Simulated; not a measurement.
Starting structure for Li on the (000-1) surface of 4H silicon carbide (H on every top atom; a constructed slab, bottom: 1 H on 1 bottom sites), one in a cell of 33 Å², started at the site 'hollow H-H-H over Si at depth 4.2 Å'.

Host crystal: 4H silicon carbide, with a band gap (PBE, scalar-relativistic without spin-orbit coupling).

```yaml
crystal:
  lattice:
    - [6.18818, 0.00000, 0.00000]
    - [-3.09409, 5.35912, 0.00000]
    - [0.00000, 0.00000, 30.00000]
  atoms:
    - { symbol: Si, position: [0.33333, 0.16667, 0.36876] }
    - { symbol: Si, position: [0.33333, 0.66667, 0.36876] }
    - { symbol: Si, position: [0.83333, 0.16667, 0.36876] }
    - { symbol: Si, position: [0.83333, 0.66667, 0.36876] }
    - { symbol: C, position: [0.00000, 0.00000, 0.38990] }
    - { symbol: C, position: [0.00000, 0.50000, 0.38990] }
    - { symbol: C, position: [0.50000, 0.00000, 0.38990] }
    - { symbol: C, position: [0.50000, 0.50000, 0.38990] }
    - { symbol: Si, position: [0.00000, 0.00000, 0.45303] }
    - { symbol: Si, position: [0.00000, 0.50000, 0.45303] }
    - { symbol: Si, position: [0.50000, 0.00000, 0.45303] }
    - { symbol: Si, position: [0.50000, 0.50000, 0.45303] }
    - { symbol: C, position: [0.16667, 0.33333, 0.47405] }
    - { symbol: C, position: [0.16667, 0.83333, 0.47405] }
    - { symbol: C, position: [0.66667, 0.33333, 0.47405] }
    - { symbol: C, position: [0.66667, 0.83333, 0.47405] }
    - { symbol: Si, position: [0.16667, 0.33333, 0.53743] }
    - { symbol: Si, position: [0.16667, 0.83333, 0.53743] }
    - { symbol: Si, position: [0.66667, 0.33333, 0.53743] }
    - { symbol: Si, position: [0.66667, 0.83333, 0.53743] }
    - { symbol: C, position: [0.00000, 0.00000, 0.55871] }
    - { symbol: C, position: [0.00000, 0.50000, 0.55871] }
    - { symbol: C, position: [0.50000, 0.00000, 0.55871] }
    - { symbol: C, position: [0.50000, 0.50000, 0.55871] }
    - { symbol: Si, position: [0.00000, 0.00000, 0.62187] }
    - { symbol: Si, position: [0.00000, 0.50000, 0.62187] }
    - { symbol: Si, position: [0.50000, 0.00000, 0.62187] }
    - { symbol: Si, position: [0.50000, 0.50000, 0.62187] }
    - { symbol: C, position: [0.33333, 0.16667, 0.64175] }
    - { symbol: C, position: [0.33333, 0.66667, 0.64175] }
    - { symbol: C, position: [0.83333, 0.16667, 0.64175] }
    - { symbol: C, position: [0.83333, 0.66667, 0.64175] }
    - { symbol: H, position: [0.33333, 0.16667, 0.31875] }
    - { symbol: H, position: [0.33333, 0.66667, 0.31875] }
    - { symbol: H, position: [0.83333, 0.16667, 0.31875] }
    - { symbol: H, position: [0.83333, 0.66667, 0.31875] }
    - { symbol: H, position: [0.33333, 0.16667, 0.67861] }
    - { symbol: H, position: [0.33333, 0.66667, 0.67861] }
    - { symbol: H, position: [0.83333, 0.16667, 0.67861] }
    - { symbol: H, position: [0.83333, 0.66667, 0.67861] }
    - { symbol: Li, position: [0.16667, 0.33333, 0.70461] }
```

Calculation: PBE (plane waves to 420 eV, PAW).

Model: 41-atom slab, 10.8 Å thick at the start with caps and adatoms under the adsorbate (thin: gaps and levels are the slab's own), 4x4x1 mesh, Fermi-Dirac 0.01 eV, dipole correction, 20 atoms held, the rest relaxed; held to the start's symmetry, so lower structures may exist; spin-polarised, no spin-orbit, no U, no dispersion correction. Held atoms (counted from 1): 1, 2, 3, 4, 5, 6, 7, 8, 9, 10, 11, 12, 13, 14, 15, 16, 33, 34, 35, 36.

Problem. Which atoms move most when this structure relaxes, how far, and what energy is gained?

Solution. the energy falls by 0.26 eV. The run ends with a moment of 0.3 μB a cell, a value that depends on the mesh. At the end the Li atom's nearest neighbours are 3 H at 1.98 Å, with C next at 2.26 Å. In PBE it is, or lies within 0.03 eV of, the lowest of the starts that converged. Moves over a fifth of the largest (Å, atoms counted from 1):

```json
[
 {"atom": "Li41", "Δx": "0.00", "Δy": "0.00", "Δz": "-0.49"},
 {"atom": "H37", "Δx": "0.15", "Δy": "-0.09", "Δz": "0.01"},
 {"atom": "H38", "Δx": "0.00", "Δy": "0.18", "Δz": "0.01"},
 {"atom": "H39", "Δx": "-0.15", "Δy": "-0.09", "Δz": "0.01"}
]
```

Path of the relaxation:

```json
[
 {"step": "1", "E − E_final (eV)": "0.261"},
 {"step": "2", "E − E_final (eV)": "0.108"},
 {"step": "3", "E − E_final (eV)": "0.027"},
 {"step": "4", "E − E_final (eV)": "0.003"},
 {"step": "5", "E − E_final (eV)": "0.000"},
 {"step": "6", "E − E_final (eV)": "0.000"}
]
```
